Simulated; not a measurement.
```xyz
48
Lattice="4.1457 5.0850 5.1565 -4.1487 5.0840 -5.1531 -5.9111 5.0880 5.1775" Properties=species:S:1:pos:R:3 pbc="T T T"
Ta    -4.1730     7.3738     3.7080
Ta    -3.3237     7.4350    -1.4765
Hf     0.8152     7.4054     3.6745
Ta    -4.2257    12.5170     3.7264
Ta    -1.7063     7.9189     1.5289
Ta    -2.6237     7.8405     6.6760
Ta    -6.7649     7.8170     1.4764
Ta    -1.7090     2.8066     1.4185
Ta    -2.1823     9.9453     4.1089
Ta     2.8420     4.8831     4.0421
Ta    -1.2356     4.8045    -1.1553
Ta    -2.1887     4.8413     4.0637
Ta    -3.7602     5.2781     1.1332
Ta    -8.7744    10.4089     1.1514
Hf    -4.6406    10.4077     6.2769
Ta    -3.7945    10.3786     1.0830
N     -3.5813     8.8162     5.0643
N     -2.7892     8.8312    -0.0728
N     -2.7364     3.8758    -0.0874
N     -7.8486     8.8765    -0.0962
O     -2.2517     6.4094     0.1394
N     -3.1380     6.3631     5.3078
N     -3.0833    11.5143     5.2036
N      1.8735     6.3618     5.3398
N     -2.7057     6.3129     2.6907
N     -7.7463    11.4179     2.7559
N     -3.4927    11.4037     7.8631
O     -2.7162    11.4211     2.7063
N     -3.2251     8.9960     2.5037
N      1.8222     3.7943     2.5173
N     -2.2715     3.8696    -2.7161
N     -3.2214     3.8039     2.4699
O     -4.9947     6.7541     1.7997
O     -4.1524     6.7401    -3.3603
O     -0.0696     6.7807     1.7766
O     -5.0037    11.8285     1.8055
O     -0.9276     8.5739     3.3697
O     -1.7617     8.5299     8.5616
O     -5.8848     8.5163     3.3728
O     -0.9088     3.4101     3.3329
O     -0.4614     9.3101     0.8067
O     -1.3254     9.2989     5.9888
O     -5.4875     9.2439     0.7779
O     -0.4402     4.1351     0.7310
O     -5.4576     5.9810     4.3867
O     -4.5504     5.9714    -0.7597
O     -0.4764     5.8870     4.3904
O     -5.4795    11.0782     4.3371
```

The mixing enthalpy is taken against the end members in the baddeleyite type (which need not be the stable form of every end member), relaxed in the same cell and mesh.

Levels used, each named beside its values: PBE (plane waves to 420 eV, PAW); PBE with spin-orbit coupling (plane waves to 420 eV, PAW). Geometries and values that name no level are of the first. Values not marked SOC have no spin–orbit coupling; the runs are not spin-polarised; PBE gaps are too small against experiment. Its k-point mesh 3×3×3, Fermi–Dirac width 0.01 eV.

Question: Give the composition and order of this alloy cell, and its volume, bond lengths, mixing enthalpy and gap.

Answer: A 48-atom cell of (Hf,Ta)O(O,N) started in the baddeleyite structure, site fractions Hf 0.125, Ta 0.875, O 0.125, N 0.875, short-range order +0.02 among the nearest mixed sites of the first mixed sublattice (0 is random, a negative value favours unlike neighbours), space group P1 at the end.
The volume per atom comes out as 11.00 Å³, the O–Ta bonds (within 1.22 times the sum of covalent radii) is 2.101 Å on average, from 1.961 to 2.299 (50) and the N–Ta bonds (within 1.22 times the sum of covalent radii) is 2.109 Å on average, from 2.018 to 2.232 (48). The Hf–N bonds (within 1.22 times the sum of covalent radii) is 2.204 Å on average, from 2.155 to 2.264 (8). The Hf–O bonds (within 1.22 times the sum of covalent radii) comes out as 2.141 Å on average, from 2.095 to 2.217 (6), the mixing enthalpy per site of the first mixed sublattice is 89 meV and the departure of the mean lattice parameter from Vegard's line is under 0.15 %, inside the noise of the relaxations. The PBE gap over the mesh and listed points off it comes out as 2.12 eV and the PBE+SOC gap over the mesh and listed points off it is 2.10 eV.
